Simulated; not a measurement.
# Short convergence ladders for a (001) slab of CdCl2 (cut from a parent of space group no. 166; 9 atoms in the cell)

```
CELL_PARAMETERS angstrom
      3.86878     0.00000     0.00000
     -1.93439     3.35046     0.00000
      0.00000     0.00000    29.14029
ATOMIC_POSITIONS crystal
  Cd 0.00000 0.00000 0.71016
  Cl 0.66667 0.33333 0.75978
  Cl 0.00000 0.00000 0.24022
  Cd 0.66667 0.33333 0.28984
  Cl 0.33333 0.66667 0.33947
  Cl 0.66667 0.33333 0.45038
  Cd 0.33333 0.66667 0.50000
  Cl 0.00000 0.00000 0.54963
  Cl 0.33333 0.66667 0.66054
```

Base method: LDA (PW92), default PAW files made with PBE (plane waves).

Base settings: basis.ecutwfc = 420 eV; kpoints.mp_grid.grid = 7 7 1; hamiltonian.xc = lda; hamiltonian.pseudopotentials = {kind: paw} (the program's default PAW files); scf.occupations.method = fermi_dirac; scf.occupations.width = 0.05 eV.

The count of work is k-points × plane waves × bands × iterations; it is no time. 

**The vacuum**

The mesh stays at the base's, so the ladder's end is converged at best in this setting alone.

Only quantities that move along the ladder and can be compared are tabulated.

| vacuum between outermost atoms (Å) | free energy less the last step's (meV/atom) | largest difference of a force vector from the last step's (eV/Å) | gap on the mesh (eV) | count of work / last |
|---|---|---|---|---|
| 3.0 | -9.37 | 0.048 | 3.201 | 0.35 |
| 4.0 | -2.65 | 0.034 | 3.300 | 0.43 |
| 5.0 | -0.43 | 0.007 | 3.343 | 0.45 |
| 6.0 | -0.06 | 0.001 | 3.363 | 0.41 |
| 7.0 | -0.01 | 0.001 | 3.371 | 0.43 |
| 8.0 | 0.00 | 0.000 | 3.374 | 0.45 |
| 10.0 | 0.00 | 0.001 | 3.375 | 0.49 |
| 12.0 | 0.00 | 0.000 | 3.375 | 0.53 |
| 14.0 | 0.00 | 0.000 | 3.375 | 0.56 |
| 17.0 | 0.00 | 0.000 | 3.375 | 0.62 |
| 20.0 | 0.00 | 0.000 | 3.375 | 0.68 |
| 25.0 | 0.00 | 0.000 | 3.375 | 0.78 |
| 30.0 | 0.00 | 0.000 | 3.375 | 1.0 |

Smallest vacuum between outermost atoms (Å) that holds the free energy within 1 meV/atom of the last step, with all finer ones: 5.0, at 0.45 of the last step's count of work; the step before is off by 2.7 meV/atom.

Smallest vacuum between outermost atoms (Å) that holds the forces within 0.02 eV/Å of the last step, with all finer ones: 5.0, at 0.45 of the last step's count of work; the step before is off by 0.034 eV/Å.

Smallest vacuum between outermost atoms (Å) that holds the gap on the mesh within 0.05 eV of the last step, with all finer ones: 5.0, at 0.45 of the last step's count of work; the step before is off by 0.075 eV.

**The k-point mesh**

Only quantities that move along the ladder and can be compared are tabulated.

| kpoints.mp_grid.grid | free energy less the last step's (meV/atom) | largest difference of a force vector from the last step's (eV/Å) | gap on the mesh (eV) | count of work / last |
|---|---|---|---|---|
| 2 2 1 | 157.09 | 0.035 | 3.298 | 0.054 |
| 3 3 1 | 15.71 | 0.001 | 3.363 | 0.081 |
| 4 4 1 | 2.04 | 0.000 | 3.373 | 0.11 |
| 5 5 1 | 0.30 | 0.000 | 3.375 | 0.14 |
| 6 6 1 | 0.05 | 0.000 | 3.375 | 0.19 |
| 7 7 1 | 0.01 | 0.000 | 3.375 | 0.22 |
| 8 8 1 | 0.00 | 0.000 | 3.375 | 0.27 |
| 10 10 1 | 0.00 | 0.000 | 3.375 | 0.38 |
| 11 11 1 | 0.00 | 0.000 | 3.375 | 0.43 |
| 13 13 1 | 0.00 | 0.000 | 3.375 | 0.57 |
| 16 16 1 | 0.00 | 0.000 | 3.375 | 0.81 |
| 18 18 1 | 0.00 | 0.000 | 3.375 | 1.0 |

Coarsest kpoints.mp_grid.grid that holds the forces within 0.02 eV/Å of the last step, with all finer ones: 3 3 1, at 0.081 of the last step's count of work; the step before is off by 0.035 eV/Å.

Coarsest kpoints.mp_grid.grid that holds the free energy within 5 meV/atom of the last step, with all finer ones: 4 4 1, at 0.11 of the last step's count of work; the step before is off by 16 meV/atom.

**The plane-wave cutoff**

The mesh stays at the base's, so the ladder's end is converged at best in this setting alone.

Only quantities that move along the ladder and can be compared are tabulated.

| basis.ecutwfc | free energy less the last step's (meV/atom) | largest difference of a force vector from the last step's (eV/Å) | gap on the mesh (eV) | count of work / last |
|---|---|---|---|---|
| 210 eV | 3144.11 | 0.102 | 3.358 | 0.14 |
| 250 eV | 583.89 | 0.054 | 3.390 | 0.18 |
| 295 eV | 65.52 | 0.001 | 3.385 | 0.21 |
| 355 eV | 2.41 | 0.000 | 3.376 | 0.27 |
| 420 eV | 0.87 | 0.000 | 3.375 | 0.36 |
| 505 eV | 0.42 | 0.000 | 3.375 | 0.47 |
| 630 eV | 0.10 | 0.000 | 3.375 | 0.65 |
| 840 eV | 0.00 | 0.000 | 3.375 | 1.0 |

Coarsest basis.ecutwfc that holds the free energy within 0.5 meV/atom of the last step, with all finer ones: 505 eV; the step before is off by 0.87 meV/atom.

Coarsest basis.ecutwfc that holds the forces within 0.005 eV/Å of the last step, with all finer ones: 295 eV, at 0.21 of the last step's count of work; the step before is off by 0.054 eV/Å.

On the base run: the starting cell comes from a database of computed structures (which also holds hypothetical and non-ambient phases and stackings), without a prior relaxation at this level. The slab is cut from that crystal, and its faces are unrelaxed. Its lattice was rescaled by up to half a per cent. Spin polarisation is off, though cut faces can carry moments; a gap of a slab can lie between surface states.

Keys are those of the program.
